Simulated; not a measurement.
**Point defect Sn on the Ti site (Sn_Ti) in metastable anatase TiO2**

Calculation: PBE, PAW (plane waves to 420 eV). The supercell holds 108 host sites (3×3×1 repeats of the unit cell), with a 2×2×2 shifted k-point sampling for the final energies. Site at the start: the Ti site. Charged cells carry a point-charge image correction with potential alignment at far atoms. Dielectric constants: PBE linear response of the host. Host gap at this level: 2.13 eV. Finite-size and sampling errors can reach tenths of an eV here. PBE underestimates the host's gap, which shifts levels and can delocalise carriers. Spin–orbit coupling is left out, and no Hubbard U is applied to the Ti 3d states. Each state is the lowest found from its start.

Formation energies E_f are given with the Fermi level at the valence-band maximum. Chemical conditions: O-rich (Δμ(Ti) = -9.15 eV, Δμ(Sn) = -4.88 eV, bounded by SnO2 (Pnnm, an orthorhombic distortion of the stable rutile form); only phases computed here count, gases as isolated molecules at 0 K). Reference phases: Sn: beta tin, Ti: hcp Ti.

```json
[
 {"charge": "+1*", "moment (μB)": "0.9", "largest move off a lattice site (Å)": "0.09", "image correction with alignment (eV)": "–", "E_f, O-rich (eV)": "–"},
 {"charge": "0", "moment (μB)": "not spin-polarised", "largest move off a lattice site (Å)": "0.09", "image correction with alignment (eV)": "0.00", "E_f, O-rich (eV)": "0.49"},
 {"charge": "−1*", "moment (μB)": "0.9", "largest move off a lattice site (Å)": "0.09", "image correction with alignment (eV)": "–", "E_f, O-rich (eV)": "–"}
]
```

* At this level the carrier isn't localised at the defect: at charge +1 holes occupy the valence band; at charge −1 electrons occupy the conduction band. Such a state is shallow or no state of the defect, and this cell gives it no level.

Flagged in the runs: a host whose relaxation on this sampling wasn't shown to rest, a strain field that reaches the edge of the cell.

All states together cost roughly 6 core-hours.
